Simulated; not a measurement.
A 64-atom cell of P on the S site (broken-bond start) in zinc-blende ZnS, charge −1, off equilibrium (a step of a relaxation). These are PBE, PAW (plane waves to 420 eV) values and carry that method's errors. 2×2×2 shifted k-points, no spin polarisation. The relaxation began from the geometry relaxed at the charge before, with small random moves. Other starts of this defect can end lower.

```
64
Lattice="10.887 0.000 0.000 0.000 0.000 -10.887 0.000 10.887 0.000" Properties=species:S:1:pos:R:3 pbc="T T T"
Zn     0.002     0.010    -0.003
Zn     0.022     2.731    -2.713
Zn     2.693     2.743    -0.019
Zn     2.725     0.016    -2.724
P      1.339     4.101    -1.337
S      1.350     1.349    -4.123
S      4.069     1.353    -1.341
S      4.129     4.070    -4.090
Zn     0.074     5.443     0.000
Zn     0.015     8.164    -2.708
Zn     2.726     8.168     0.001
Zn     2.748     5.397    -2.676
S      1.366     9.539    -1.354
S      1.400     6.812    -4.049
S      4.104     6.797    -1.369
S      4.097     9.535    -4.082
Zn     0.003     0.001    -5.439
Zn     0.002     2.743    -8.162
Zn     2.728     2.732    -5.427
Zn     2.730     0.006    -8.156
S      1.373     4.090    -6.796
S      1.387     1.374    -9.544
S      4.089     1.377    -6.805
S      4.108     4.117    -9.546
Zn     0.009     5.451    -5.424
Zn     0.005     8.176    -8.149
Zn     2.732     8.178    -5.434
Zn     2.723     5.458    -8.160
S      1.372     9.542    -6.793
S      1.337     6.841    -9.521
S      4.098     6.824    -6.799
S      4.091     9.537    -9.518
Zn     5.454     0.007     0.012
Zn     5.450     2.745    -2.720
Zn     8.182     2.741     0.006
Zn     8.174     0.006    -2.713
S      6.816     4.091    -1.357
S      6.816     1.369    -4.082
S      9.548     1.338    -1.373
S      9.515     4.075    -4.103
Zn     5.449     5.462     0.005
Zn     5.455     8.182    -2.718
Zn     8.180     8.180     0.010
Zn     8.189     5.456    -2.708
S      6.812     9.543    -1.355
S      6.816     6.816    -4.076
S      9.562     6.842    -1.344
S      9.536     9.537    -4.077
Zn     5.454     0.014    -5.434
Zn     5.455     2.737    -8.156
Zn     8.178     2.730    -5.441
Zn     8.176     0.013    -8.156
S      6.809     4.094    -6.798
S      6.813     1.379    -9.525
S      9.529     1.373    -6.798
S      9.557     4.105    -9.505
Zn     5.458     5.455    -5.442
Zn     5.456     8.177    -8.163
Zn     8.181     8.175    -5.435
Zn     8.177     5.458    -8.151
S      6.818     9.535    -6.800
S      6.814     6.824    -9.519
S      9.536     6.815    -6.797
S      9.537     9.536    -9.520
```

Question: Which atoms (counted from 1) feel the largest forces, and how much energy is released by the end of this relaxation?

Answer: 
```csv
atom,Fx,Fy,Fz,size (eV/Å)
Zn2,0.35,0.39,0.33,0.62
Zn12,-0.44,-0.32,0.23,0.59
Zn3,-0.19,0.43,-0.32,0.57
S22,-0.17,-0.27,0.47,0.57
P5,0.28,-0.29,-0.40,0.57
```
Relaxation lowers the energy by 0.15 eV.
